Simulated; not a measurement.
Start from BiOF (space group P4/nmm, No. 129; a = 3.737 Å, c = 6.163 Å).

Levels (PAW): PBEsol (420 eV, no spin-orbit coupling); PBEsol+SOC (420 eV, with spin-orbit coupling).

The geometry is relaxed with PBEsol.

- PBEsol band gap = 3.17 eV
- PBEsol electron mass = 0.89 mₑ along k, 0.41 mₑ across (at Z)
- PBEsol pressure = 0.00 GPa

### Question
How does going to PBEsol+SOC change the band gap, electron mass and pressure?

### Answer
The band gap decreases by 0.42 eV to 2.75 eV; the electron mass changes from 0.89 mₑ along k, 0.41 mₑ across (at Z) to 0.91 mₑ along k, 0.53 mₑ across (at Z); the pressure goes from zero to 0.35 GPa.

Single points use the geometry relaxed with PBEsol. Differences between runs with and without spin-orbit coupling are approximate. With Bi present, leaving out spin-orbit coupling can change the band edges. Effective masses come from finite differences of ±0.01 Å⁻¹. Along k means along the line from Γ to the band edge. Whether these cells are dynamically stable was not tested.
